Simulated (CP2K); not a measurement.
Short convergence ladders for BaGaSnH (P3m1, 4 atoms in the cell)

```xyz
4
Lattice="4.6324 0.0000 0.0000 -2.3162 4.0118 0.0000 0.0000 0.0000 5.4251" Properties=species:S:1:pos:R:3 pbc="T T T"
Ba     0.0000     2.6745     5.4743
Ga     0.0000     0.0000     2.2421
Sn     2.3162     1.3373     2.9336
H      0.0000     0.0000     0.4872
```

Base method: LDA (Pade form), GPW, DZVP-MOLOPT-SR-GTH basis, GTH-PADE potentials (GTH_POTENTIALS) (CP2K 2026.2).

Base settings: CUTOFF = 600 Ry; REL_CUTOFF = 40 Ry; SMEAR/METHOD = FERMI_DIRAC; ELECTRONIC_TEMPERATURE = 1160.45 K; KPOINTS/SCHEME = MONKHORST-PACK 3 3 2; GAMMA_CENTERED = T; XC_FUNCTIONAL = PADE; Ba/BASIS_SET = DZVP-MOLOPT-SR-GTH-q10; Ba/POTENTIAL = GTH-PADE-q10; Ga/BASIS_SET = DZVP-MOLOPT-SR-GTH-q13.

**The k-point mesh**

Moved along: GAMMA_CENTERED.

The second cell is the first with its lattice scaled by 0.98.

Only quantities that move along the ladder and can be compared are tabulated.

```csv
KPOINTS/SCHEME,free energy less the last step's (meV/atom),energy of the compressed cell less the first (meV/atom),pressure (GPa),largest difference of a force vector from the last step's (eV/Å)
MONKHORST-PACK 2 2 1,419.85,-27.81,-3.80,1.142
MONKHORST-PACK 2 2 2,281.70,-14.11,-2.17,0.632
MONKHORST-PACK 3 3 2,71.83,-23.92,-3.45,0.107
MONKHORST-PACK 3 3 3,62.19,-27.25,-3.90,0.126
MONKHORST-PACK 4 4 3,17.50,-27.99,-4.01,0.048
MONKHORST-PACK 6 6 5,2.85,-28.03,-4.04,0.011
MONKHORST-PACK 8 8 6,0.48,-27.90,-4.03,0.003
MONKHORST-PACK 10 10 7,0.00,-27.91,-4.03,0.000
```

Coarsest KPOINTS/SCHEME that holds the forces within 0.02 eV/Å of the last step, with all finer ones: MONKHORST-PACK 6 6 5; the step before is off by 0.048 eV/Å.

Coarsest KPOINTS/SCHEME that holds the free energy within 5 meV/atom of the last step, with all finer ones: MONKHORST-PACK 6 6 5; the step before is off by 17 meV/atom.

Coarsest KPOINTS/SCHEME that holds the pressure within 0.5 GPa of the last step, with all finer ones: MONKHORST-PACK 3 3 3; the step before is off by 0.58 GPa.

The energy difference between the two cells stays within 1 meV/atom of the last step's from MONKHORST-PACK 3 3 3 on, the total only from MONKHORST-PACK 8 8 6 on: much of the error is common to both cells and cancels.

**The k-point mesh at a smearing width of 0.05 eV**

In this ladder: ELECTRONIC_TEMPERATURE = 580.23 K. Moved along: GAMMA_CENTERED.

The second cell is the first with its lattice scaled by 0.98.

Only quantities that move along the ladder and can be compared are tabulated.

```csv
KPOINTS/SCHEME,free energy less the last step's (meV/atom),energy of the compressed cell less the first (meV/atom),pressure (GPa),largest difference of a force vector from the last step's (eV/Å)
MONKHORST-PACK 3 3 2,74.56,-24.66,-3.40,0.112
MONKHORST-PACK 4 4 3,17.54,-28.20,-4.05,0.051
MONKHORST-PACK 5 5 4,7.49,-27.97,-3.99,0.019
MONKHORST-PACK 6 6 5,2.81,-28.19,-4.06,0.011
MONKHORST-PACK 8 8 6,0.38,-27.99,-4.03,0.001
MONKHORST-PACK 9 9 7,0.00,-28.01,-4.04,0.000
```

Coarsest KPOINTS/SCHEME that holds the free energy within 1 meV/atom of the last step, with all finer ones: MONKHORST-PACK 8 8 6; the step before is off by 2.8 meV/atom.

Coarsest KPOINTS/SCHEME that holds the pressure within 0.2 GPa of the last step, with all finer ones: MONKHORST-PACK 4 4 3; the step before is off by 0.65 GPa.

Coarsest KPOINTS/SCHEME that holds the energy of the compressed cell less the first within 0.2 meV/atom of the last step, with all finer ones: MONKHORST-PACK 4 4 3; the step before is off by 3.4 meV/atom.

The energy difference between the two cells stays within 1 meV/atom of the last step's from MONKHORST-PACK 4 4 3 on, the total only from MONKHORST-PACK 8 8 6 on: much of the error is common to both cells and cancels.

**The width of Gaussian smearing**

In this ladder: SMEAR/METHOD = GAUSSIAN; ELECTRONIC_TEMPERATURE = default; KPOINTS/SCHEME = MONKHORST-PACK 5 5 4.

Narrow widths need finer meshes than wide ones, so the last steps can hold mesh noise.

Only quantities that move along the ladder and can be compared are tabulated; pressure and forces are left out, as mesh noise rules them at narrow widths.

| SIGMA | free energy less the last step's (meV/atom) | energy extrapolated to zero width less the last step's (meV/atom) |
|---|---|---|
| 1 eV | -35.65 | 21.42 |
| 0.5 eV | -3.61 | 1.75 |
| 0.3 eV | -0.96 | -0.13 |
| 0.1 eV | 0.00 | 0.00 |

Widest SIGMA that holds the free energy within 5 meV/atom of the last step, with all finer ones: 0.5 eV; the step before is off by 36 meV/atom.

Widest SIGMA that holds the energy extrapolated to zero width within 0.5 meV/atom of the last step, with all finer ones: 0.3 eV; the step before is off by 1.8 meV/atom.

On the base run: the starting cell comes from a database of computed structures (which also holds hypothetical and non-ambient phases and stackings), without a prior relaxation at this level. Its lattice was rescaled by up to half a per cent. One atom was moved a little off its site on purpose. Values carry the incompleteness of an atom-centred basis. In the base run, with a pressure of about -3 GPa the cell is away from its equilibrium volume at this level. Without a gap this mesh is coarse (it stands for a supercell whose shortest vector is 11 Å).

Left out of this page: 2 runs of the series outside the window shown, repeating another row's setting, or not comparable.
